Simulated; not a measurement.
Consider a (0001) superlattice of 14 layers of ZnO and 6 of CdO (both started in the wurtzite type; the stretched ZnO relaxes to nearly flat layers of Zn and O), in-plane lattice that of CdO; the cell holds Zn14O20Cd6 (CdO held in this type, which need not be the stable form).

Levels used, each named beside its values: PBE (plane waves to 420 eV, PAW); HSE06 (plane waves to 420 eV, PAW). Geometries and values that name no level are of the first. Spin–orbit coupling is left out; PBE gaps are too small against experiment. Its k-point mesh 12×12×1, Fermi–Dirac width 0.01 eV. HSE06 ran on meshes of its own (6×6×1); its edges and gaps are taken over the mesh and over extra points off it, mostly where PBE has its edges.

**Question.** Predict its period and gap.

**Answer.** 
| Item | Value |
|---|---|
| period | 46.83 Å |
| in-plane lattice vector | 3.670 Å |
| strain of bulk ZnO held on this lattice, in plane and along the normal | +11.91 %, then -20.01 % |
| PBE gap of the superlattice over the mesh and listed points off it | closed, bands overlapping by 0.2 eV |
| HSE06 gap of the superlattice over the mesh and listed points off it | closed as well; the 6×6×1 mesh is too coarse to settle the size of the overlap |
